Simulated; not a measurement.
# BaTiO3, point defects

Base system: a 10-atom supercell of BaTiO3 (space group P4mm, No. 99) at its relaxed geometry.

```
BaTiO3
1.0
    3.97219    -3.97219     0.00000
    0.00000     3.97219    -4.11302
    0.00000     3.97219     4.11302
Ti Ba O
2 2 6
Cartesian
  1.98609   1.98609   1.86051
  1.98609   1.98609  -2.25251
  0.00000   3.97219  -0.27048
  0.00000   3.97219   3.84254
  1.98609   1.98609   3.68180
  1.98609   1.98609  -0.43122
  1.98609   0.00000   1.69510
  1.98609   3.97219   1.69510
  0.00000   1.98609   1.69510
  0.00000   5.95828   1.69510
```

One neutral defect a cell, atoms relaxed at fixed cell.

Computed with r2SCAN, no SOC.

```csv
change,pressure,largest displacement of a host atom from its site in the perfect cell
perfect supercell,0.0 GPa,–
Cd on a Ti site,11.7 GPa,0.26 Å
"C on a O site, symmetric start",4.8 GPa,0.24 Å
Ba on a O site (antisite),34.9 GPa,1.30 Å
"O on a Ti site (antisite), symmetric start",12.6 GPa,0.32 Å
"In on a Ti site, symmetric start",12.8 GPa,0.25 Å
```

Other magnetic orders, which the real material may have, were not ruled out. In so small a cell the defect repeats every few ångströms: this is an ordered compound, not a dilute defect. The mesh was chosen for an insulator and is coarse for the gapless case. Defects with a symmetric start kept the site's symmetry and may sit on a saddle; the others started slightly shaken. Starting moments died away, wholly or in part, for Cd on a Ti site, Ba on a O site (antisite) and O on a Ti site (antisite); another magnetic solution may exist. No Hubbard U is applied, and correlation can decide whether such a compound is a metal. Spin-polarised in the final run: Cd on a Ti site, C on a O site, Ba on a O site (antisite), O on a Ti site (antisite) and In on a Ti site; the other runs are not.
